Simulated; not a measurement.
Cell and atoms of amorphous Si₆₄:

```
Si
1.0
   10.95329     0.00000     0.00000
    0.00000    10.95329     0.00000
    0.00000     0.00000    10.95329
Si
64
Cartesian
 10.16415   0.13742   4.88220
  6.57835   5.34493   0.70720
  7.81096   8.53102  10.84802
  0.18827   3.82618   0.48978
  3.45025   3.50228  10.86666
  8.05918   8.83875   7.24896
  1.22308   4.13961   2.54443
  8.07252   4.91532   6.31494
  0.48554   9.42767   9.80637
  9.04063   9.72683   9.25756
  3.23820   5.56105   2.60205
  6.04493   7.85872   3.52017
  3.36809   6.92255   8.93602
  7.74145   1.86029   2.97786
  6.13470   0.93454   4.49355
  4.57448   8.98635   8.83704
  8.98780   4.21304  10.56878
  3.64159  10.69503   0.92510
  0.31472   0.58084   2.83165
  2.86186   9.27978   4.55102
  0.92656   4.88679   7.67353
  0.25637   3.34485   6.03208
  7.56941   2.70727   9.36753
  1.91889   9.81621   2.39358
  8.62159   6.41200   0.63852
  3.70730   2.00498   1.77027
  0.49633   6.25763   0.25768
  0.71766   0.68327   6.58545
  8.44725   5.43408   4.00020
  5.72760   8.62429   6.78339
 10.78945   7.45909   6.49366
  0.38410   8.48752   1.06555
  5.74598   4.60599   6.27594
  8.90047   6.67382   7.61276
  2.68937   3.39116   7.99709
  9.25973   0.61941   1.55640
  3.83343   0.18674   8.17967
  2.21568   0.19255   9.95734
  8.96762   0.95657  10.10916
  3.04920   6.90253   4.58369
  9.13970   9.15868   1.69480
  5.39073   9.01847   0.10782
  4.78295   3.72667   3.03740
 10.61490   4.63348   4.14709
  1.16766   5.85938   5.51703
 10.51873   1.76792   8.38467
  4.50214   4.91997   8.22669
  9.40271   8.95062   5.32379
  1.43794   8.13154   8.07991
  5.19352   9.73494   4.69982
  8.27669   1.45902   5.31240
  7.07208   4.07385   2.59170
  5.22794   6.69853   5.41414
  2.42228   2.26372   5.74157
  2.87280   5.86588   0.11387
  8.41009   7.78198   3.49831
  2.29691   9.93207   6.80984
 10.24280   5.69752   9.24132
  8.67181   2.82261   7.22426
  1.97364   2.12006   3.36352
  1.40461   2.45475   9.83679
  5.62089   3.90995  10.03634
  5.08121   7.04430   1.42188
  4.73968   2.76188   5.18310
```

Calculation: PBE, scalar-relativistic without spin-orbit coupling (plane waves to 420 eV, PAW). Neutral PBE cell, which sets pressure and energy: sampling: a 2×2×2 Γ-centred mesh; Fermi-Dirac width 0.05 eV; no spin polarisation.

Preparation: random packing, a CHGNet melt and quench, and a DFT relaxation. It is the lowest in DFT energy of 2 quenches. It is a model cell: composition and starting density were chosen by hand, and all elements were melted together. No dispersion term was used. Its density started from a set value of 2.35 and ended at 2.27 g/cm³. Cooling (nominally 120 K/ps over its main leg) ran many orders faster than in experiment, which tends to leave more defects and strain. A cell of this size samples the disorder only roughly. The volume was free in the relaxation, at fixed shape.

Problem. Give the pressure, the energy against reference phases and the spacing of the highest filled and lowest empty levels.

Solution. 
```yaml
Pressure on a 2×2×2 Γ-centred mesh: 0.03 GPa
Largest force and stress component on that mesh (the relaxation ran on one k-point at (1/4, 1/4, 1/4)): 0.24 eV/Å and 0.9 GPa
Energy relative to silicon (lowest mix at this level among the phases computed, not always the ambient ones): 0.297 eV/atom
Gap on a 2×2×2 Γ-centred mesh (PBE): within the smearing (under twice its width)
```

Problem. At PBE and the zone centre, how localised are the states just below and above the Fermi level (participation number: the atoms over which a state spreads)?

Solution. The highest filled state is spread over 32.0 atoms' worth, largest on Si25, with weights by element (charge in smoothed Voronoi cells) Si 1.00. The lowest empty state is spread over 42.6 atoms' worth, largest on Si39, with weights by element (charge in smoothed Voronoi cells) Si 1.00.

On the 2×2×2 mesh the levels at the Fermi energy are partly filled, while a run at the zone centre alone leaves a spacing of 0.39 eV, so the closing depends on the k-points in a cell this small. A closed spacing in one fast-quenched cell at PBE doesn't show the material to be a metal.

Bonds are counted up to Si-Si 2.66 Å.

A PBE run started with 1 μB on atoms that lack a bond or may hold spare charge lost its moments; other starts weren't tried.
